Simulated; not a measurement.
The parent structure is MgTe in the zinc blende structure (space group F-43m, No. 216; a = 6.509 Å). Axes: x, y, z lie along the cube axes.

The values are results of DFT with PBE, PAW potentials and a 420 eV plane-wave cutoff, without spin-orbit coupling, not measurements.

Modification: the cell is compressed by 2.00 % along z with no lateral relaxation; the atoms relax in the strained cell.

Problem. What does the calculation give for the hole mass and energy relative to the base after the change?

Solution. The hole mass is 0.20 mₑ along z, 0.87 mₑ across (at Γ); the energy increases by 1.9 meV/atom.

With Te present, leaving out spin-orbit coupling can change the band edges. The levels and masses belong to the bands next to the band gap. Masses are band curvatures over ±0.01 Å⁻¹ around the edge. Stability against distortions was not tested.
